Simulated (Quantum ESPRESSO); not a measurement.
**σyz against shear in fcc Pt (space group 225): C44 (Quantum ESPRESSO, PBE)**

```yaml
crystal:
  lattice:
    - [0.00000, 1.98758, 1.98758]
    - [1.98361, 0.00397, 1.98361]
    - [1.98361, 1.98361, 0.00397]
  atoms:
    - { symbol: Pt, position: [0.00000, 0.00000, 0.00000] }
```

Computed with PBE, GBRV 1.5 ultrasoft (PBE) pseudopotentials (plane waves; Quantum ESPRESSO). Settings: ecutwfc = 52 Ry; ecutrho = 416 Ry; occupations = smearing; smearing = fd; degauss = 0.0036749 Ry; potentials = {Pt: pt_pbe_v1.4.uspp.F.UPF}; K_POINTS = automatic 38 38 38 0 0 0; conv_thr = 1e-10 Ry; mixing_beta = 0.7. The cell above is the first row's. The rows shear the cubic cell: the yz and zy parts of the deformation are each γ/2. At γ = 0 the shear stress vanishes by symmetry. Stress is positive in tension. In all rows the k mesh is held.

```csv
γ (%),σyz (GPa)
0.4,0.258
0.8,0.516
1.2,0.776
1.6,1.039
2.0,1.306
2.4,1.577
2.8,?
```

Taking a straight line for σyz over the 6 complete rows: With u = γ - 1.4, the rows have u = -1.0000, -0.6000, -0.2000, 0.2000, 0.6000, 1.0000. Means: u 0, σyz 0.9120. About the means, the sum of products is 1.8456 and the sum of squares of u is 2.8000; the slope is their ratio. Least squares gives σyz = 0.9120 + 0.65914·u. Residuals (row less fit): 0.0051, -0.0005, -0.0042, -0.0048, -0.0015, 0.0059; standard error 0.0051 (degrees of freedom: 4). The slope of the line, 0.65914 GPa per cent, gives 100 × 0.65914 = 66 GPa for the static lattice. This is an average over the fitted strains: the residuals show that σyz curves upward, so C44 at zero strain is slightly lower.

What does the fit predict for σyz at γ = 2.8, and how far is the calculated value from it?

u = 1.4000, so σyz = 0.9120 + 0.65914 × 1.4000 = 1.8348 GPa. The calculation gives 1.854 GPa, 0.0192 GPa above the prediction (1.2 % of the range of σyz over all seven rows, the calculated value at γ = 2.8 included). The row lies outside the fitted rows, so this is an extrapolation. From the scatter of the fitted rows alone, a prediction at this place has a standard error of 0.0070 GPa, so the miss is 2.8 times that.

Carrying the step between the two nearest rows on in a straight line would have given 1.848, off by 0.006; series whose last step already gives the withheld value aren't shown. The reference cell has the volume at which an earlier scan in this program and functional put its minimum by a fit. The unstrained cell stands at a pressure of -0.11 GPa, and the constants belong to that pressure. Spin polarisation is off. Spin-orbit coupling is off. Without a gap such slopes are sensitive to mesh and smearing. Cutoffs and mesh are single choices, not tested for convergence of this quantity. Series with a scatter that would blur these digits, or in which a gap closes, are not shown. Strain series were run only where this level's volume lies within 10 % of a first guess from the measured size.
